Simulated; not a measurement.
GaAs under load (space group P6_3mc): band-edge transport data

Consider the following.

```xyz
4
Lattice="3.8738 0.0000 0.0000 -1.9369 3.3548 0.0000 0.0000 0.0000 6.3972" Properties=species:S:1:pos:R:3 pbc="T T T"
Ga     0.0000     2.2365     0.0057
Ga     1.9369     1.1183     3.2043
As     0.0000     2.2365     2.3933
As     1.9369     1.1183     5.5919
```

Level of theory: r2SCAN with spin-orbit coupling, rigid bands (plane waves, PAW). Condition of this run: hydrostatic pressure of 7.2 GPa (compression positive) (the target of the relaxation). Geometry: cell and atoms relaxed with PBEsol, then loaded as said.

* **band gap**: 1.23 eV
* **electron conductivity mass (300 K, dilute)**: 0.187 (x), 0.187 (y), 0.32 (z) mₑ
* **hole conductivity mass (300 K, dilute)**: 0.30 (x), 0.30 (y), 0.82 (z) mₑ
* **effective density of states N_c (300 K)**: 7.4e18 cm⁻³
* **effective density of states N_v (300 K)**: 4.9e18 cm⁻³
* **density-of-states mass, electrons (from N_c at 300 K)**: 0.44 mₑ
* **density-of-states mass, holes (from N_v at 300 K)**: 0.34 mₑ
* **Seebeck coefficient, n-type 1e19 cm⁻³, 300 K**: -324 μV/K
* **Seebeck coefficient, p-type 1e19 cm⁻³, 300 K**: 191 μV/K

Rigid bands; masses and Seebeck coefficients take one relaxation time τ for all states and one kind of carrier; polarons and phonon drag are left out. Geometry: cell and atoms relaxed with PBEsol.

GaAs under load (space group P6_3mc) is not the form stable at room temperature and pressure; it is a metastable, high-pressure, high- or low-temperature or hypothetical form.
